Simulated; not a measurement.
Input:

Host crystal: alpha cristobalite, with a band gap (PBE, scalar-relativistic without spin-orbit coupling).

End structure of SiH4 on the (101) surface of alpha cristobalite (a metastable polymorph) (every outer O closed by H; a constructed slab, bottom: O), one in a cell of 44 Å², started at the site 'top O':

```yaml
crystal:
  lattice:
    - [5.08305, 0.00000, 0.00000]
    - [0.00000, 8.73100, 0.00000]
    - [0.00000, 0.00000, 29.00000]
  atoms:
    - { symbol: O, position: [0.84025, 0.17078, 0.36023] }
    - { symbol: O, position: [0.19192, 0.45773, 0.36063] }
    - { symbol: Si, position: [0.79745, 0.09103, 0.41061] }
    - { symbol: O, position: [0.82663, 0.90518, 0.40492] }
    - { symbol: Si, position: [0.27273, 0.53864, 0.41033] }
    - { symbol: O, position: [0.50006, 0.12098, 0.42955] }
    - { symbol: O, position: [0.52545, 0.65126, 0.40328] }
    - { symbol: O, position: [0.02191, 0.63473, 0.42838] }
    - { symbol: O, position: [0.00162, 0.16350, 0.44839] }
    - { symbol: Si, position: [0.76255, 0.74240, 0.42992] }
    - { symbol: O, position: [0.33595, 0.40523, 0.44813] }
    - { symbol: Si, position: [0.29806, 0.22320, 0.45987] }
    - { symbol: O, position: [0.68036, 0.77351, 0.48314] }
    - { symbol: O, position: [0.35780, 0.19771, 0.51423] }
    - { symbol: Si, position: [0.64827, 0.74697, 0.53788] }
    - { symbol: O, position: [0.69888, 0.56695, 0.54922] }
    - { symbol: Si, position: [0.26317, 0.22836, 0.56702] }
    - { symbol: O, position: [0.35025, 0.79584, 0.55173] }
    - { symbol: O, position: [0.49192, 0.32408, 0.59395] }
    - { symbol: O, position: [0.99036, 0.32475, 0.56685] }
    - { symbol: O, position: [0.84897, 0.86051, 0.56545] }
    - { symbol: Si, position: [0.75291, 0.43091, 0.58695] }
    - { symbol: O, position: [0.21801, 0.06237, 0.59217] }
    - { symbol: Si, position: [0.14430, 0.88186, 0.58595] }
    - { symbol: O, position: [0.82227, 0.50580, 0.63712] }
    - { symbol: O, position: [0.13238, 0.79316, 0.63612] }
    - { symbol: H, position: [0.95283, 0.26135, 0.35900] }
    - { symbol: H, position: [0.33628, 0.43826, 0.33958] }
    - { symbol: H, position: [0.93971, 0.59493, 0.63740] }
    - { symbol: H, position: [0.29128, 0.78953, 0.65495] }
    - { symbol: Si, position: [0.51409, 0.60613, 0.72496] }
    - { symbol: H, position: [0.77969, 0.54842, 0.73766] }
    - { symbol: H, position: [0.54668, 0.74330, 0.69421] }
    - { symbol: H, position: [0.35308, 0.48825, 0.70101] }
    - { symbol: H, position: [0.37357, 0.66001, 0.76718] }
```

Slab: 35 atoms, 9.2 Å thick at the start with caps and adatoms under the adsorbate (thin: gaps and levels are the slab's own); k 4x3x1, smearing 0.01 eV, dipole-corrected; 15 atoms held, the rest relaxed; no symmetry held; no spin, no spin-orbit, no U. At the end no host atom lies within bonding distance. In D3-corrected PBE it is, or lies within 0.03 eV of, the lowest of the starts that converged.

A negative adsorption energy means that the adsorbate is more stable on the surface than in its reference.

Q: Give the gap of the slab on its k-mesh at the level PBE with D3(BJ) dispersion.

A: 5.56 eV

Q: Give the highest filled level below the top vacuum level at the level PBE with D3(BJ) dispersion.

A: 7.56 eV

Q: Predict the adsorption energy against SiH4(g) from PBE with D3(BJ) dispersion.

A: -0.26 eV

Q: What change of the step from the bottom to the top vacuum level, against the clean slab does PBE with D3(BJ) dispersion give?

A: -0.085 eV
